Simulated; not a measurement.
Take Si in the diamond structure (space group Fd-3m, No. 227; a = 5.4338 Å) as the base.

Method: DFT with PBEsol, PAW potentials and a 420 eV plane-wave cutoff, without spin-orbit coupling.

One change was made to it. Results:

```tsv
quantity	base	after
lattice parameter a	5.434 Å	5.611 Å
band gap	0.47 eV	zero
```

Q: Which change produced these results?
A) Si → Te
B) Si → Mo
C) Si → P
D) Si → Os

A: B, Si → Mo. For comparison, the lattice parameter a in the other runs: Si → P gives 5.374 Å; Si → Os gives 5.501 Å; Si → Te gives 7.061 Å.

Relaxations started from symmetric cells, and stability against distortions was not tested. As relaxed here, Mo, P, Os and Te are hypothetical phases, not in the database extracts checked. All final runs are without spin polarisation.
